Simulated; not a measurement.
A geometry from early in the relaxation of Mg on the 1x1 (0001) surface of hexagonal WC (cut with top plane W), one in a 2x1 cell, started at the site 'over C at depth 1.4 Å'.

```yaml
crystal:
  lattice:
    - [5.84411, 0.00000, 0.00000]
    - [-1.46103, 2.53057, 0.00000]
    - [0.00000, 0.00000, 28.00000]
  atoms:
    - { symbol: W, position: [0.00000, 0.00000, 0.34912] }
    - { symbol: W, position: [0.50000, 0.00000, 0.34912] }
    - { symbol: C, position: [0.33333, 0.33333, 0.39763] }
    - { symbol: C, position: [0.83333, 0.33333, 0.39763] }
    - { symbol: W, position: [0.00000, 0.00000, 0.44911] }
    - { symbol: W, position: [0.50000, 0.00000, 0.44911] }
    - { symbol: C, position: [0.33294, 0.33294, 0.49999] }
    - { symbol: C, position: [0.83280, 0.33280, 0.50001] }
    - { symbol: W, position: [0.99928, 0.99928, 0.55087] }
    - { symbol: W, position: [0.49871, 0.99871, 0.55092] }
    - { symbol: C, position: [0.33167, 0.33167, 0.60264] }
    - { symbol: C, position: [0.83187, 0.33187, 0.60241] }
    - { symbol: W, position: [0.99600, 0.99600, 0.65136] }
    - { symbol: W, position: [0.49861, 0.99861, 0.65161] }
    - { symbol: Mg, position: [0.36628, 0.36628, 0.74093] }
```

Model: 15-atom slab, 8.4 Å thick at the start under the adsorbate (thin: gaps and levels are the slab's own), 6x12x1 mesh, Fermi-Dirac 0.1 eV, dipole correction, one frame; held to the start's symmetry, so lower structures may exist; no spin, no spin-orbit, no U, no dispersion correction.

Which of the free atoms feel forces over three tenths of the largest in PBE, and what are they? Held atoms (counted from 1): 1, 2, 3, 4, 5, 6.



```tsv
atom	Fx (eV/Å)	Fy	Fz
Mg15	0.16	0.09	-0.12
W14	-0.17	-0.10	0.08
W9	-0.02	-0.01	0.12
W10	0.02	0.01	0.10
W13	0.03	0.02	-0.10
C11	-0.03	-0.01	-0.08
C12	0.05	0.03	-0.04
```
